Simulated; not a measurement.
Results of r²SCAN (plane waves, PAW) for CsCl-type RbAu.

Settings: plane-wave cutoff 560 eV, 8×8×8 k mesh, Fermi–Dirac smearing 0.01 eV, scalar-relativistic PAW data made under PBE.

Cell (relaxed at this level):

AuRb has the cubic space group Pm-3m (No. 221), the CsCl type structure, Pearson symbol cP2. Lattice parameters: a = b = c = 4.0970 Å, α = β = γ = 90.00°. Rb on 1b is surrounded by 8 Au at 3.548 Å and 6 Rb at 4.097 Å and 12 Rb at 5.794 Å. Au on 1a is surrounded by 8 Rb at 3.548 Å (cubic). (Neighbours: up to the widest gap in distance over summed covalent radii, below 1.35, at either atom.)

Estimate the band gap, smallest direct gap on the k points sampled and Γ–Γ gap that the calculation returns.


- band gap = 0.54 eV
- smallest direct gap on the k points sampled = 1.92 eV
- Γ–Γ gap = 7.71 eV

Spin–orbit coupling is not included; with these elements it can move the gap by several tenths of an eV or more.

Computed values are for the static lattice.

Cost on a shared machine: about 23 core-seconds (a rough figure).
